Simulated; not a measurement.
Start of a relaxation of (Bi,La)2O2Se alloy cell BiLa3O4Se2 (Bi2O2Se type start), prepared with a machine-learned potential:

```yaml
crystal:
  lattice:
    - [2.00077, -2.00164, -6.35403]
    - [-0.00013, -8.00645, -0.00008]
    - [-8.00360, -0.00013, -0.00013]
  atoms:
    - { symbol: Bi, position: [0.31358, 0.67255, 0.32759] }
    - { symbol: La, position: [0.29925, 0.67571, 0.82536] }
    - { symbol: La, position: [0.29049, 0.17617, 0.32198] }
    - { symbol: La, position: [0.30223, 0.17391, 0.82663] }
    - { symbol: La, position: [0.70951, 0.82383, 0.17803] }
    - { symbol: La, position: [0.69777, 0.82609, 0.67337] }
    - { symbol: Bi, position: [0.68642, 0.32745, 0.17241] }
    - { symbol: La, position: [0.70075, 0.32429, 0.67463] }
    - { symbol: Se, position: [0.00175, 0.49937, 0.50772] }
    - { symbol: Se, position: [0.99825, 0.50063, 0.99228] }
    - { symbol: Se, position: [0.00008, 0.00021, 0.50745] }
    - { symbol: Se, position: [0.99992, 0.99979, 0.99255] }
    - { symbol: O, position: [0.50424, 0.62195, 0.13018] }
    - { symbol: O, position: [0.49931, 0.62411, 0.62102] }
    - { symbol: O, position: [0.50042, 0.12667, 0.12762] }
    - { symbol: O, position: [0.49592, 0.12686, 0.62173] }
    - { symbol: O, position: [0.49576, 0.37805, 0.36982] }
    - { symbol: O, position: [0.50069, 0.37589, 0.87898] }
    - { symbol: O, position: [0.49958, 0.87333, 0.37238] }
    - { symbol: O, position: [0.50408, 0.87314, 0.87827] }
```

These are PBE (plane waves to 420 eV, PAW) values and carry that method's errors. Scalar-relativistic, without spin–orbit coupling. Its k-point mesh 4×3×3, Fermi–Dirac width 0.01 eV.

Held fixed: nothing of the cell; free forces relaxed under 0.03 eV/Å.

Task: What does it relax into, and how much energy is released?

Result: The energy falls by 0.032 eV, and the end has space group P-1.

```yaml
crystal:
  lattice:
    - [2.00526, -2.00652, -6.34279]
    - [0.00176, -8.01728, -0.00221]
    - [-8.02285, 0.00176, -0.00113]
  atoms:
    - { symbol: Bi, position: [0.31754, 0.67203, 0.32784] }
    - { symbol: La, position: [0.30165, 0.67610, 0.82626] }
    - { symbol: La, position: [0.28651, 0.17628, 0.32133] }
    - { symbol: La, position: [0.30363, 0.17274, 0.82688] }
    - { symbol: La, position: [0.71349, 0.82372, 0.17867] }
    - { symbol: La, position: [0.69637, 0.82726, 0.67312] }
    - { symbol: Bi, position: [0.68246, 0.32797, 0.17216] }
    - { symbol: La, position: [0.69835, 0.32390, 0.67374] }
    - { symbol: Se, position: [0.00224, 0.49950, 0.50959] }
    - { symbol: Se, position: [0.99776, 0.50050, 0.99041] }
    - { symbol: Se, position: [0.99783, 0.00073, 0.50848] }
    - { symbol: Se, position: [0.00217, 0.99927, 0.99152] }
    - { symbol: O, position: [0.50591, 0.62027, 0.13238] }
    - { symbol: O, position: [0.49577, 0.62477, 0.61875] }
    - { symbol: O, position: [0.50368, 0.12691, 0.12982] }
    - { symbol: O, position: [0.49381, 0.12768, 0.62003] }
    - { symbol: O, position: [0.49409, 0.37973, 0.36762] }
    - { symbol: O, position: [0.50423, 0.37523, 0.88125] }
    - { symbol: O, position: [0.49632, 0.87309, 0.37018] }
    - { symbol: O, position: [0.50619, 0.87232, 0.87997] }
```
